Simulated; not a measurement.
SrO₂ (I4/mmm, No. 139; structure not from a measured cell): properties by level of theory

| level (code) | lattice parameter a (Å) | lattice parameter c (Å) |
|---|---|---|
| LDA | 3.475 | 6.462 |
| PBE-D4 | 3.544 | ___ |
| r²SCAN | 3.538 | 6.673 |
| r²SCAN-D4 | 3.530 | ___ |
| r²SCAN+rVV10 | 3.524 | 6.626 |

Q: Fill in the missing entries.

A: 
- PBE-D4, lattice parameter c (Å): 6.725
- r²SCAN-D4, lattice parameter c (Å): 6.651

Caveats: the relaxation could not lower the start's symmetry, so the cell can be a saddle point above a distorted one (LDA, PBE-D4, r²SCAN, r²SCAN-D4, r²SCAN+rVV10). The program's density-functional and Hartree–Fock values are scalar-relativistic unless marked +SOC, with PAW data made under PBE.

Computed values are for the static lattice.
